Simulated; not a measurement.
Functionals compared on CO on the 1x1 (111) surface of rock-salt TiN (cut with top plane N), one in a 2x2 cell, started at the site 'top N', in the program (plane waves, PAW). The structure was relaxed with PBE; the other rows are single points on it, each with its references at the same level. Cutoff 420 eV (500 eV for r2SCAN).

Host crystal: rock-salt TiN, a metal or without a clear band gap (PBE).

Set-up: 30 atoms, CO on a Ti12N16 slab with N on both faces (N-rich, formally Ti(IV) with an empty d shell, hence a gap although bulk TiN is a metal), 6.9 Å thick at the start under the adsorbate (thin: gaps and levels are the slab's own); mesh 5x5x1; 0.1 eV smearing; dipole correction on; 12 atoms held, the rest relaxed; held to the start's symmetry, so lower structures may exist; no spin, no spin-orbit, no U, no dispersion correction. At the end no host atom lies within bonding distance of the CO (the nearest N is 3.98 Å from C). In PBE it is, or lies within 0.03 eV of, the lowest of the starts that converged. These notes are the PBE run's. Adsorption energies are against CO(g). A negative adsorption energy means that the adsorbate is more stable on the surface than in its reference.

| functional | adsorption energy (eV) | gap of the slab on its k-mesh (eV) | highest filled level below the top vacuum level (eV) | rough cost of the single point |
|---|---|---|---|---|
| PBE | 0.00 | 1.08 | 7.43 | – |
| RPBE | 0.00 | 1.11 | 7.30 | about 70 core-seconds (a rough figure) |
| r2SCAN | 0.00 | 1.34 | 7.90 | roughly 2.3 core-minutes |

The program is an electronic-structure code.
